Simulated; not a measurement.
The reference is MoS2 in the 3R-MoS2 type structure (space group R3m, No. 160; layered, stacked along the Cartesian z axis).

```
CELL_PARAMETERS angstrom
      1.57661     0.91026     5.99789
     -1.57661     0.91026     5.99789
      0.00000    -1.82051     5.99789
ATOMIC_POSITIONS crystal
  Mo 0.00002 0.00002 0.00002
  S  0.75353 0.75353 0.75353
  S  0.57975 0.57975 0.57975
```

Cartesian axes are those of the cell as printed.

(Cell as relaxed with PBE-D3(BJ).)

Levels (PAW, earlier PAW set): PBE-D3(BJ) (420 eV, no spin-orbit coupling); r2SCAN+rVV10 (500 eV, no spin-orbit coupling).

Each level relaxes its own structure.

| base | PBE-D3(BJ) | r2SCAN+rVV10 |
|---|---|---|
| volume per atom | 17.22 Å³ | 18.03 Å³ |
| lattice parameter a | 315.3 pm | 317.5 pm |
| band gap | 0.77 eV | 1.02 eV |

Modification: the symmetric strain tensor [-0.0243 0.0066 -0.0052; 0.0066 -0.0242 -0.0001; -0.0052 -0.0001 0.0095]; the atoms relax in the strained cell.

```json
[
 {"quantity": "band gap", "PBE-D3(BJ)": "0.86 eV", "r2SCAN+rVV10": "(withheld)"},
 {"quantity": "pressure (mean of the normal stresses, compression positive)", "PBE-D3(BJ)": "5.10 GPa", "r2SCAN+rVV10": "(withheld)"},
 {"quantity": "smallest direct gap", "PBE-D3(BJ)": "2.06 eV", "r2SCAN+rVV10": "(withheld)"},
 {"quantity": "shift of the gap caused by the change", "PBE-D3(BJ)": "+0.09 eV", "r2SCAN+rVV10": "(withheld)"}
]
```

Task: Predict the r2SCAN+rVV10 column.

Result: 
- band gap, r2SCAN+rVV10: 1.14 eV
- pressure (mean of the normal stresses, compression positive), r2SCAN+rVV10: 5.19 GPa
- smallest direct gap, r2SCAN+rVV10: 2.10 eV
- shift of the gap caused by the change, r2SCAN+rVV10: +0.12 eV

PBE-D3(BJ)'s band gap lies 0.285 eV below r2SCAN+rVV10's; PBE-D3(BJ)'s pressure lies 0.097 GPa below r2SCAN+rVV10's; PBE-D3(BJ)'s smallest direct gap lies 0.04 eV below r2SCAN+rVV10's; PBE-D3(BJ)'s shift of the gap caused by the change lies 0.03 eV below r2SCAN+rVV10's. Neither level is exact; r2SCAN+rVV10 is the comparison here, not a measurement.

Whether these cells are dynamically stable was not tested.
